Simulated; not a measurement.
## Antifluorite Na2O

Computed with r²SCAN (plane waves, PAW).

Numerical settings: plane-wave cutoff 560 eV, 10×10×10 k mesh, Fermi–Dirac smearing 0.01 eV, scalar-relativistic PAW data made under PBE.

Cell: measured lattice: a = b = c = 5.5500 Å, α = β = γ = 90.00°.

For antifluorite Na2O, the band gap comes out as 2.51 eV and the smallest direct gap on the k points sampled is 2.51 eV.

Note: cell and atoms aren't relaxed at this level (pressure -1.4 GPa).

Computed values are for the static lattice.

It cost roughly 10 core-seconds of CPU time.
